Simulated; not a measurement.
Take CdS in the zinc blende structure (space group F-43m, No. 216; a = 5.927 Å) as the base.

One thing is altered: cell and atoms relaxed at a pressure of 15 GPa.

Levels (PAW): PBE (420 eV, no SOC); r2SCAN (500 eV, scalar-relativistic without spin-orbit coupling); HSE06 (420 eV, scalar-relativistic without spin-orbit coupling); PBE+SOC (420 eV, noncollinear with spin-orbit coupling).

One geometry, relaxed with PBE, under each level:

Notes on the quantities. hole mass: degenerate bands, along [100].

The valence-band top lists the three highest levels at Γ (Kramers pairs under SOC), from the VBM.

| level | band gap | lowest conduction level above the VBM at special points | valence-band top at Γ | electron mass | hole mass | pressure |
|---|---|---|---|---|---|---|
| PBE | 1.42 eV | Γ 1.42 eV; L 3.17 eV; X 3.29 eV; U 4.14 eV | 0.00, 0.00, 0.00 eV | 0.14 mₑ (at Γ) | 0.15, 0.64, 0.64 mₑ (at Γ) | 14.99 GPa |
| r2SCAN | [?] | [?] | – | [?] | [?] | [?] |
| HSE06 | 2.47 eV | Γ 2.47 eV; L 4.29 eV; X 4.20 eV | – | – | – | – |
| PBE+SOC | 1.41 eV | Γ 1.41 eV; L 3.16 eV; X 3.28 eV; U 4.12 eV | 0.00, 0.00, -0.03 eV | 0.14 mₑ (at Γ) | 0.19, 0.93 mₑ (at Γ) | 14.90 GPa |

Q: Give the withheld r2SCAN results.

A: 
- r2SCAN, band gap: 1.88 eV
- r2SCAN, lowest conduction level above the VBM at special points: Γ 1.88 eV; L 3.65 eV; X 3.60 eV; U 4.49 eV
- r2SCAN, electron mass: 0.17 mₑ (at Γ)
- r2SCAN, hole mass: 0.18, 0.63, 0.63 mₑ (at Γ)
- r2SCAN, pressure: 13.76 GPa

Single points use the geometry relaxed with PBE. Their cutoffs differ, which shifts pressures a little. Differences between runs with and without spin-orbit coupling are approximate. Load acts through the strain it causes; cell and atoms are relaxed under it. Masses are band curvatures over ±0.01 Å⁻¹ around the edge. No phonon test of stability was made. Tetrahedral semiconductors of this kind turn to denser phases somewhere between about 1 and 50 GPa; those were not computed, so compressed cells here can lie past the real transition.
